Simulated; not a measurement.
**(Ga,Zn)(As,Se): GaZnAsSe**

A 16-atom cell of (Ga,Zn)(As,Se) started in the zinc blende structure, site fractions Ga 0.500, Zn 0.500, As 0.500, Se 0.500, short-range order 0.00 among the nearest mixed sites of the first mixed sublattice (0 is random, a negative value favours unlike neighbours), space group C2 at the end.

The mixing enthalpy is taken against the end members in the zinc blende type, relaxed in the same cell and mesh.

Computed with PBE (plane waves to 420 eV, PAW). No spin–orbit coupling; PBE gaps are too small against experiment. Its k-point mesh 4×4×4, Fermi–Dirac width 0.01 eV.

```
Item                                                                                              Result
----------------------------------------------------------  --------------------------------------------
volume per atom                                                                                 23.80 Å³
Se–Zn bonds (within 1.22 times the sum of covalent radii)   2.519 Å on average, from 2.453 to 2.571 (10)
As–Ga bonds (within 1.22 times the sum of covalent radii)   2.472 Å on average, from 2.429 to 2.528 (10)
As–Zn bonds (within 1.22 times the sum of covalent radii)    2.435 Å on average, from 2.426 to 2.439 (6)
Ga–Se bonds (within 1.22 times the sum of covalent radii)    2.545 Å on average, from 2.525 to 2.555 (6)
mixing enthalpy per site of the first mixed sublattice                                            99 meV
departure of the mean lattice parameter from Vegard's line                                        +0.2 %
PBE gap over the mesh and listed points off it                                                   0.19 eV
gap bowing from this cell (PBE)                                                                   1.9 eV
```

```yaml
crystal:
  lattice:
    - [-0.00910, 5.76549, 5.74736]
    - [5.73763, 0.00000, 5.73826]
    - [5.74673, 5.76549, -0.00910]
  atoms:
    - { symbol: Zn, position: [0.99558, 0.00039, 0.99327] }
    - { symbol: Ga, position: [0.99270, 0.00912, 0.51129] }
    - { symbol: Ga, position: [0.01070, 0.50608, 0.99903] }
    - { symbol: Ga, position: [0.01129, 0.48689, 0.49270] }
    - { symbol: Zn, position: [0.50503, 0.01046, 0.99062] }
    - { symbol: Zn, position: [0.49327, 0.01076, 0.49558] }
    - { symbol: Zn, position: [0.49062, 0.49389, 0.00503] }
    - { symbol: Ga, position: [0.49903, 0.48419, 0.51070] }
    - { symbol: Se, position: [0.12221, 0.12592, 0.12725] }
    - { symbol: As, position: [0.12870, 0.12130, 0.62870] }
    - { symbol: As, position: [0.12440, 0.63329, 0.12563] }
    - { symbol: As, position: [0.12142, 0.62858, 0.62142] }
    - { symbol: Se, position: [0.62541, 0.12459, 0.12541] }
    - { symbol: As, position: [0.62563, 0.11668, 0.62440] }
    - { symbol: Se, position: [0.62678, 0.62322, 0.12678] }
    - { symbol: Se, position: [0.62725, 0.62463, 0.62221] }
```
